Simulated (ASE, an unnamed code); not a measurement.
One thermal frame of ScAl3, cell Sc27Al81, held well above this temperature first, at a temperature that wasn't checked against the liquidus, so perhaps supercooled [in the CHGNet run: it was liquid; mean temperature 1705 K (target 1720 K); density 2.52 g/cm³, volume +20 % from the start crystal's], 1720 K, computed in the unnamed code (plane waves, PAW) at several levels on the same positions and k-sampling (one point, (1/4, 1/4, 1/4)); no spin polarisation or spin-orbit coupling.

The frame comes from MD with CHGNet (ASE). The base level is PBE (cutoff 420 eV), whose static pressure on this k-sampling is -0.9 GPa. On the run's last frame a denser k-mesh moved the forces by 0.030 eV/Å rms, the static pressure by 0.00 GPa and the free energy by 0 meV/atom, which is about how far such values are converged. That check is the base level's. Differences between levels on one k-sampling err less than the absolute values. Cutoffs of the other levels: 500 eV for r2SCAN, the files' default (420 eV for most) otherwise. Volume per atom 20.71 Å³.

```json
[
 {"level": "PBE", "static pressure less the base's (GPa)": "0", "rms force change from the base (eV/Å)": "0", "cost": "(base)"},
 {"level": "r2SCAN", "static pressure less the base's (GPa)": "?", "rms force change from the base (eV/Å)": "?", "cost": "very roughly 8 core-minutes"},
 {"level": "PBEsol", "static pressure less the base's (GPa)": "?", "rms force change from the base (eV/Å)": "0.02", "cost": "very roughly 2.3 core-minutes"},
 {"level": "LDA", "static pressure less the base's (GPa)": "?", "rms force change from the base (eV/Å)": "0.07", "cost": "about 2.1 core-minutes (a rough figure)"}
]
```

Q: What belongs in the gaps?

A: 
- r2SCAN, static pressure less the base's (GPa): -1.0
- r2SCAN, rms force change from the base (eV/Å): 0.05
- PBEsol, static pressure less the base's (GPa): -1.7
- LDA, static pressure less the base's (GPa): -3.3

The unnamed code is a program for electronic structure.
